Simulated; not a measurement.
**Short convergence ladders for a (001) slab of Ge (cut from a parent of space group no. 194, the hexagonal-diamond form of Ge and not the ordinary cubic one; 4 atoms in the cell)**

```xyz
4
Lattice="3.9776 0.0000 0.0000 -1.9888 3.4447 0.0000 0.0000 0.0000 19.7403" Properties=species:S:1:pos:R:3 pbc="T T T"
Ge     1.9888     1.1482     7.0000
Ge     0.0000     2.2965    12.7403
Ge     0.0000     2.2965    10.2832
Ge     1.9888     1.1482     9.4571
```

Base method: LDA (PW92), PAW files made with PBE (plane waves).

Base settings: basis.ecutwfc = 30.9 Ry; kpoints.mp_grid.grid = 9 9 1; hamiltonian.xc = lda; hamiltonian.pseudopotentials = {kind: paw} (the program's default PAW files); scf.occupations.method = fermi_dirac; scf.occupations.width = 0.0073 Ry.

The count of work is k-points × plane waves × bands × iterations; it is no time. Core times come from one kind of shared machine, to one figure; runs under 30 s give none.

**The vacuum**

The mesh stays at the base's, so the ladder's end is converged at best in this setting alone.

Only quantities that move along the ladder and can be compared are tabulated.

```csv
vacuum between outermost atoms (Å),free energy less the last step's (meV/atom),largest difference of a force vector from the last step's (eV/Å),count of work / last
3.0,-119.26,0.798,0.24
4.0,-50.43,0.363,0.27
5.0,-18.99,0.151,0.30
6.0,-6.52,0.055,0.33
7.0,-2.12,0.018,0.35
8.0,-0.66,0.006,0.38
10.0,-0.06,0.000,0.44
12.0,0.00,0.000,0.49
14.0,0.00,0.000,0.55
17.0,0.00,0.000,0.64
20.0,0.00,0.000,0.72
25.0,0.00,0.000,0.86
30.0,0.00,0.000,1.0
```

Smallest vacuum between outermost atoms (Å) that holds the forces within 0.01 eV/Å of the last step, with all finer ones: 8.0, at 0.38 of the last step's count of work; the step before is off by 0.018 eV/Å.

Smallest vacuum between outermost atoms (Å) that holds the free energy within 5 meV/atom of the last step, with all finer ones: 7.0, at 0.35 of the last step's count of work; the step before is off by 6.5 meV/atom.

**The plane-wave cutoff**

The mesh stays at the base's, so the ladder's end is converged at best in this setting alone.

Only quantities that move along the ladder and can be compared are tabulated.

| basis.ecutwfc | free energy less the last step's (meV/atom) | largest difference of a force vector from the last step's (eV/Å) | count of work / last |
|---|---|---|---|
| 15.4 Ry | 2743.58 | 0.093 | 0.13 |
| 18.4 Ry | 499.10 | 0.072 | 0.16 |
| 21.7 Ry | 61.92 | 0.007 | 0.21 |
| 26.1 Ry | 4.42 | 0.006 | 0.27 |
| 30.9 Ry | 1.29 | 0.000 | 0.36 |
| 37.1 Ry | 0.57 | 0.000 | 0.47 |
| 46.3 Ry | 0.35 | 0.000 | 0.65 |
| 61.7 Ry | 0.00 | 0.000 | 1.0 |

Coarsest basis.ecutwfc that holds the forces within 0.005 eV/Å of the last step, with all finer ones: 30.9 Ry, at 0.36 of the last step's count of work; the step before is off by 0.006 eV/Å.

Coarsest basis.ecutwfc that holds the free energy within 2 meV/atom of the last step, with all finer ones: 30.9 Ry, at 0.36 of the last step's count of work; the step before is off by 4.4 meV/atom.

**The depth of the relaxed slab**

On a (001) slab of Ge (cut from a parent of space group no. 194; 8 atoms in the cell), and deeper slabs. The surface cell is 1×1, so the faces can't reconstruct, and the surface energy is that of this ideal cut, not of the most stable face.

In this ladder: relax = atoms; relax.f_tol = 0.02 eV/Å.

Surface energy = (E_slab − N e_bulk)/2A, with e_bulk from the bulk crystal on its finest mesh (240 k-points); errors per atom of slab and bulk, whose meshes differ, grow with N.

The mesh stays at the base's, so the ladder's end is converged at best in this setting alone.

Only quantities that move along the ladder and can be compared are tabulated.

```tsv
atoms	surface energy (J/m²)	relaxation steps	core time / last (rough)
8	2.162	3	–
12	2.142	3	0.4
16	2.132	3	0.7
20	2.129	3	1
```

Smallest size that holds the surface energy within 0.01 J/m² of the last step, with all finer ones: 16; the step before is off by 0.013 J/m².

On the base run: the starting cell comes from a database of computed structures (which also holds hypothetical and non-ambient phases and stackings), without a prior relaxation at this level. The slab is cut from that crystal, and its faces are unrelaxed. The cut runs through the buckled bilayers, so each outermost atom keeps one of its four bonds; a cut between bilayers would break only one bond per surface atom. Its lattice was rescaled by up to half a per cent. Spin polarisation is off, though cut faces can carry moments; the slab shows no gap.

Left out of this page: 1 run of the series outside the window shown, repeating another row's setting, or not comparable.

Keys are those of the program.
